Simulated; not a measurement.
Reference: PbSe (Cmcm), PBEsol+D3BJ, rigid bands (plane waves, PAW, scalar-relativistic); axes and stresses refer to this cell.

```xyz
4
Lattice="2.0824 -5.7463 0.0000 2.0824 5.7463 0.0000 0.0000 0.0000 4.3762" Properties=species:S:1:pos:R:3 pbc="T T T"
Pb     2.0824    -1.4295     3.2821
Pb     2.0824     1.4295     1.0940
Se     2.0824    -4.2363     3.2821
Se     2.0824     4.2363     1.0940
```

The electron conductivity mass is 0.115 mₑ, the electron mass along z is 0.111 mₑ and the electron mass along x comes out as 0.095 mₑ.

Question: Change: functional r2SCAN on the same cell. What happens to electron conductivity mass, electron mass along z, electron mass along x?

Answer: electron conductivity mass increases to 0.164 mₑ; electron mass along z grows to 0.169 mₑ; electron mass along x goes up to 0.176 mₑ.

Masses are for dilute carriers at 300 K, harmonic means over directions unless an axis is named. Spin-orbit coupling is left out unless a row names it; without it the gap and masses of crystals with these elements can be far off. 

PbSe (Cmcm) is not the form stable at room temperature and pressure; it is a metastable, high-pressure, high- or low-temperature or hypothetical form. PBEsol with a dispersion correction tends to overbind, so the cell can be several per cent short, in bad cases over ten, which usually narrows a gap: PbSe (Cmcm).
